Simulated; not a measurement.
Take ZrSe₂ in the fluorite structure (space group Fm-3m, No. 225; a hypothetical phase, not in the database extracts checked) as the base.

```xyz
3
Lattice="0.0000 3.2538 3.2538 3.2538 0.0000 3.2538 3.2538 3.2538 0.0000" Properties=species:S:1:pos:R:3 pbc="T T T"
Zr     0.0000     0.0000     0.0000
Se     1.6269     1.6269     1.6269
Se     4.8806     4.8806     4.8806
```

The other end (x = 1) is ZrS2 in the fluorite structure (space group Fm-3m, No. 225; a hypothetical phase, not in the database extracts checked): 19.75 Å³/atom, gap zero; this end may not be an ambient phase.

Level of theory: PBEsol (PAW; 420 eV plane waves; without spin-orbit coupling).

For the base:

The shortest interatomic distance is 281.8 pm and the band gap is zero.

It is then changed as follows: a fraction x = 0.125 of the Se sites is given to S, ordered in a cell of 12 atoms (starting symmetry Amm2) and fully relaxed.

Starting cell:

```xyz
12
Lattice="0.0000 -3.2347 -3.2347 -6.4693 3.2347 -3.2347 6.4693 3.2347 -3.2347" Properties=species:S:1:pos:R:3 pbc="T T T"
Zr     0.0000     0.0000     0.0000
Zr     3.2347     0.0000    -3.2347
Zr     3.2347     3.2347    -6.4693
Zr     0.0000     0.0000    -6.4693
Se    -4.8520     1.6173    -4.8520
S     -1.6173     1.6173    -8.0867
Se    -1.6173    -1.6173    -4.8520
Se     1.6173     1.6173    -4.8520
Se    -1.6173     1.6173    -4.8520
Se     1.6173     1.6173    -8.0867
Se     1.6173    -1.6173    -4.8520
Se     4.8520     1.6173    -4.8520
```

Problem. What happens to the shortest interatomic distance, band gap and gap character?

Solution. The shortest interatomic distance decreases by 30.7 pm, from 281.8 pm to 251.1 pm; the band gap goes from zero to 0.41 eV; the gap character (in this cell's own zone, which can be folded) amounts to indirect, Y → Γ.

Each cell is one ordered arrangement of few atoms, which overstates ordering effects compared with a random alloy. Symmetry holds the base in the cubic fluorite structure, whereas the less symmetric alloy cell relaxed into a strongly distorted one, with unequal Zr–Se distances such as 2.63 and 3.00 Å. The changes therefore include this distortion of the host and are not the effect of S alone. All final runs are without spin polarisation. A zero or small gap of ZrS2 can be the functional's error rather than a property of the material. k-point labels follow each cell's own Brillouin zone.
